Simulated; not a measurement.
# MgO: carrier doping

Take MgO in the rock salt structure (space group Fm-3m, No. 225) as the base.

```
MgO
1.0
    0.00000     2.12694     2.12694
    2.12694     0.00000     2.12694
    2.12694     2.12694     0.00000
Mg O
1 1
Direct
  0.50000   0.50000   0.50000
  0.00000   0.00000   0.00000
```

Carriers are added at fixed cell with a uniform background; the Fermi–Dirac width is that of 300 K.

The values are results of plane-wave PAW DFT at the PBE level (unnamed code 420 eV), scalar-relativistic without spin-orbit coupling, not measurements.

Notes on the quantities. Fermi level from band edge: Fermi level relative to the doped band's edge (positive inside the band; to 0.05 eV).

```json
[
 {"case": "undoped", "gap between the host's bands": "4.46 eV", "Fermi level from band edge": "–"},
 {"case": "electrons 5.0×10^20 cm⁻³", "gap between the host's bands": "4.45 eV", "Fermi level from band edge": "+0.60 eV"},
 {"case": "electrons 3.0×10^21 cm⁻³", "gap between the host's bands": "4.39 eV", "Fermi level from band edge": "+1.55 eV"},
 {"case": "electrons 5.0×10^21 cm⁻³", "gap between the host's bands": "4.35 eV", "Fermi level from band edge": "+2.05 eV"},
 {"case": "electrons 2.0×10^22 cm⁻³", "gap between the host's bands": "4.05 eV", "Fermi level from band edge": "+3.45 eV"},
 {"case": "holes 5.0×10^20 cm⁻³", "gap between the host's bands": "4.48 eV", "Fermi level from band edge": "+0.05 eV"},
 {"case": "holes 3.0×10^21 cm⁻³", "gap between the host's bands": "4.57 eV", "Fermi level from band edge": "+0.15 eV"},
 {"case": "holes 5.0×10^21 cm⁻³", "gap between the host's bands": "4.64 eV", "Fermi level from band edge": "+0.20 eV"},
 {"case": "holes 2.0×10^22 cm⁻³", "gap between the host's bands": "5.19 eV", "Fermi level from band edge": "+0.40 eV"}
]
```

Charged cell with a jellium background: band edges are those of the host's band count, energies are not comparable with the neutral cell, and many-body gap narrowing is missing. All runs are without spin polarisation, so magnetism, which holes in the O 2p bands can induce at high density, was not tested; nor was stability against distortions. The base started in Pnma and relaxed to Fm-3m at this level.
